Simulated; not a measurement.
Calculations: PBE, spin-orbit coupling left out.

One of the cells below gave these results:

The pressure is 1.1 GPa and the band gap comes out as zero.

Cell A:

```yaml
crystal:
  lattice:
    - [-3.04827, 3.06470, 2.43819]
    - [3.06070, -3.03155, 2.41244]
    - [2.98737, 2.97065, -2.39698]
  atoms:
    - { symbol: Al, position: [0.66135, 0.16161, 0.81886] }
    - { symbol: Al, position: [0.84224, 0.65609, 0.50025] }
    - { symbol: Al, position: [0.15776, 0.34391, 0.49975] }
    - { symbol: Al, position: [0.33865, 0.83839, 0.18114] }
    - { symbol: Cu, position: [0.25027, 0.24934, 0.99962] }
    - { symbol: Cu, position: [0.74973, 0.75066, 0.00038] }
```

Cell B:

```yaml
crystal:
  lattice:
    - [-2.98404, 2.98404, 2.43726]
    - [2.98404, -2.98404, 2.43726]
    - [3.07554, 3.07554, -2.43726]
  atoms:
    - { symbol: Al, position: [0.65647, 0.15647, 0.81294] }
    - { symbol: Al, position: [0.83978, 0.66022, 0.50000] }
    - { symbol: Al, position: [0.16022, 0.33978, 0.50000] }
    - { symbol: Al, position: [0.34353, 0.84353, 0.18706] }
    - { symbol: Cu, position: [0.25000, 0.25000, 0.00000] }
    - { symbol: Cu, position: [0.75000, 0.75000, 0.00000] }
```

Cell C:

```yaml
crystal:
  lattice:
    - [5.80751, 0.00000, 0.00000]
    - [0.00000, 5.80751, 0.00000]
    - [2.90375, -2.90375, 2.54583]
  atoms:
    - { symbol: Al, position: [0.66277, 0.83723, 0.00000] }
    - { symbol: Al, position: [0.83723, 0.33723, 0.00000] }
    - { symbol: Al, position: [0.16277, 0.66277, 0.00000] }
    - { symbol: Al, position: [0.33723, 0.16277, 0.00000] }
    - { symbol: Cu, position: [0.75000, 0.25000, 0.50000] }
    - { symbol: Cu, position: [0.25000, 0.75000, 0.50000] }
```

Problem. Which cell is it?

Solution. Cell A, tetragonal Al2Cu (I4/mcm) under a general strain that lowers its space group to P-1 (No. 2). The others: cell B has pressure 0.0 GPa and band gap zero; cell C has pressure 5.2 GPa and band gap zero.

All three cells are strained forms of the same crystal, run on a 12×12×12 k-mesh. Relaxations keep the symmetry of their start, so a distortion to a lower symmetry or another phase is not found. No spin polarisation for Al2Cu.
